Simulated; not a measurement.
## AgGa(Se,S)2: AgGaSSe

A 16-atom cell of AgGa(Se,S)2 started in the chalcopyrite structure, site fractions Se 0.500, S 0.500, short-range order +0.33 among the nearest mixed sites of the first mixed sublattice (0 is random, a negative value favours unlike neighbours), space group P-4 at the end, an ordered arrangement that its symmetry holds.

Calculation: PBE (plane waves to 420 eV, PAW). No spin–orbit coupling; PBE gaps are too small against experiment. Its k-point mesh 4×4×2, Fermi–Dirac width 0.01 eV.

The volume per atom comes out as 23.86 Å³. The Ag–Se bonds (within 1.22 times the sum of covalent radii) comes out as 2.654 Å on average, from 2.641 to 2.668 (8) and the Ag–S bonds (within 1.22 times the sum of covalent radii) is 2.581 Å on average, from 2.569 to 2.594 (8). The Ga–S bonds (within 1.22 times the sum of covalent radii) is 2.330 Å on average, from 2.325 to 2.335 (8) and the Ga–Se bonds (within 1.22 times the sum of covalent radii) is 2.448 Å on average, from 2.443 to 2.452 (8). The PBE gap over the mesh and listed points off it comes out as 0.59 eV.

```
CELL_PARAMETERS angstrom
      5.90663     0.00000     0.00000
      0.00000     5.90663     0.00000
      0.00000     0.00000    10.94229
ATOMIC_POSITIONS crystal
  Ag 0.00000 0.00000 0.97685
  Ag 0.50000 0.50000 0.52315
  Ag 0.00000 0.50000 0.25000
  Ag 0.50000 0.00000 0.75000
  Ga 0.00000 0.00000 0.51080
  Ga 0.50000 0.50000 0.98920
  Ga 0.50000 0.00000 0.25000
  Ga 0.00000 0.50000 0.75000
  S  0.20968 0.24755 0.63267
  Se 0.72550 0.75301 0.11724
  S  0.74755 0.29032 0.86733
  Se 0.25301 0.77450 0.38276
  Se 0.27450 0.24699 0.11724
  S  0.79032 0.75245 0.63267
  Se 0.74699 0.22550 0.38276
  S  0.25245 0.70968 0.86733
```
